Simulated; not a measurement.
The reference is InAgTe2 in the chalcopyrite structure (space group I-42d, No. 122; a = 6.569 Å, c = 12.999 Å). Axes: x, y, z lie along a, b, c of the conventional cell.

Computed with PBE (plane waves to 420 eV, PAW, scalar-relativistic without spin-orbit coupling).

Base values:

The shortest interatomic distance is 281.3 pm.

One thing is altered: the cell is compressed by 1.50 % along x with no lateral relaxation; the atoms relax in the strained cell.

### Question
How does this affect the energy relative to the base?

### Answer
The energy goes up by 1.2 meV/atom.

### Question
Estimate the effect on the stress.

### Answer
The stress (xx, yy, zz, yz, xz, xy; compression positive) is (0.74, 0.49, 0.50, 0.00, 0.00, 0.00) GPa.

### Question
What does the calculation give for the shortest interatomic distance after the change?

### Answer
The shortest interatomic distance decreases by 1.7 pm (281.3 pm → 279.6 pm).

Whether these cells are dynamically stable was not tested.

The program is a quantum-chemistry and plane-wave code.
